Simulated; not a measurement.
(Ga,Si)(P,Si): Ga$_{7}$P$_{7}$Si$_{2}$

A 32-atom cell of (Ga,Si)(P,Si) started in the zinc blende structure, site fractions Ga 0.875, Si 0.125, P 0.875, Si 0.125, short-range order -0.05 among the nearest mixed sites of the first mixed sublattice (0 is random, a negative value favours unlike neighbours), space group P1 at the end.

The mixing enthalpy is taken against the end members in the zinc blende type, relaxed in the same cell and mesh.

The numbers are results of PBE (plane waves to 420 eV, PAW), not measurements. Scalar-relativistic, without spin–orbit coupling; PBE gaps are too small against experiment. Its k-point mesh 3×3×3, Fermi–Dirac width 0.01 eV.

The volume per atom is 20.83 Å³, the Ga–P bonds (within 1.22 times the sum of covalent radii) is 2.391 Å on average, from 2.361 to 2.444 (51) and the Ga–Si bonds (within 1.22 times the sum of covalent radii) is 2.399 Å on average, from 2.386 to 2.417 (5). The P–Si bonds (within 1.22 times the sum of covalent radii) comes out as 2.305 Å on average, from 2.297 to 2.318 (5) and the Si–Si bonds (within 1.22 times the sum of covalent radii) is 2.354 Å on average, from 2.329 to 2.369 (3). The mixing enthalpy per site of the first mixed sublattice comes out as 53 meV and the departure of the mean lattice parameter from Vegard's line comes out as under 0.15 %, inside the noise of the relaxations. The PBE gap over the mesh and listed points off it comes out as 1.12 eV.

```yaml
crystal:
  lattice:
    - [-5.50487, 5.50524, 5.49907]
    - [5.50428, -5.50533, 5.49858]
    - [5.50388, 5.50435, -5.49917]
  atoms:
    - { symbol: Ga, position: [0.00032, 0.24723, 0.75430] }
    - { symbol: Ga, position: [0.00684, 0.50199, 0.49997] }
    - { symbol: Ga, position: [0.00046, 0.75143, 0.24774] }
    - { symbol: Ga, position: [0.24930, 0.00279, 0.75231] }
    - { symbol: Ga, position: [0.99857, 0.00232, 0.00164] }
    - { symbol: Si, position: [0.25003, 0.25379, 0.50283] }
    - { symbol: Si, position: [0.25203, 0.50318, 0.25330] }
    - { symbol: Ga, position: [0.49201, 0.74487, 0.74496] }
    - { symbol: Ga, position: [0.24953, 0.75289, 0.00386] }
    - { symbol: Ga, position: [0.49842, 0.00257, 0.49599] }
    - { symbol: Ga, position: [0.50165, 0.25227, 0.25272] }
    - { symbol: Ga, position: [0.74878, 0.49643, 0.74647] }
    - { symbol: Ga, position: [0.49974, 0.49654, 0.00279] }
    - { symbol: Ga, position: [0.74949, 0.74602, 0.49638] }
    - { symbol: Ga, position: [0.75113, 0.99793, 0.24703] }
    - { symbol: Ga, position: [0.75413, 0.25010, 0.00052] }
    - { symbol: P, position: [0.25199, 0.50144, 0.00948] }
    - { symbol: P, position: [0.24911, 0.75123, 0.75321] }
    - { symbol: P, position: [0.24906, 0.01101, 0.50069] }
    - { symbol: P, position: [0.50221, 0.24816, 0.00053] }
    - { symbol: Si, position: [0.25190, 0.25600, 0.25558] }
    - { symbol: P, position: [0.49158, 0.49230, 0.74584] }
    - { symbol: P, position: [0.49434, 0.74644, 0.49266] }
    - { symbol: P, position: [0.74327, 0.99272, 0.99215] }
    - { symbol: P, position: [0.50362, 0.00212, 0.24987] }
    - { symbol: P, position: [0.74789, 0.24624, 0.74658] }
    - { symbol: P, position: [0.75501, 0.49872, 0.50049] }
    - { symbol: P, position: [0.99595, 0.75067, 0.99677] }
    - { symbol: P, position: [0.74994, 0.74968, 0.24785] }
    - { symbol: P, position: [0.99623, 0.99628, 0.74877] }
    - { symbol: P, position: [0.00843, 0.25053, 0.50632] }
    - { symbol: Si, position: [0.00704, 0.50412, 0.25041] }
```
